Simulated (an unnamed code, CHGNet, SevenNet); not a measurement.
Lattice parameter a of LiNbO₃ (R-3c, No. 167, 10 atoms in the primitive cell; a is that of the hexagonal cell; start mp-552588; high-temperature phase) at several levels of theory

No measured value is used here.

```csv
level (code),value (Å)
CHGNet 0.3.0,5.260
SevenNet-0,5.273
SevenNet-l3i5,5.270
PBE-D3(BJ) (unnamed code),5.181
r²SCAN+rVV10 (unnamed code),…
```

Question: Complete the blanks.

Answer: 
- r²SCAN+rVV10 (unnamed code), value (Å): 5.171

CHGNet 0.3.0, SevenNet-0, SevenNet-l3i5, PBE-D3(BJ), r²SCAN+rVV10: the cell was held in the R-3c symmetry of the start, so it can be a saddle point above a distorted one. Cutoffs differ between the levels. The unnamed code's density-functional and Hartree–Fock values are scalar-relativistic unless marked +SOC, with PAW data made under PBE.

Machine-learned potentials (CHGNet 0.3.0, SevenNet-0, SevenNet-l3i5) are trained on DFT data: a solid inside that data is no test of them.

A start named mp-… is a Materials Project structure, which need not be a measured phase.
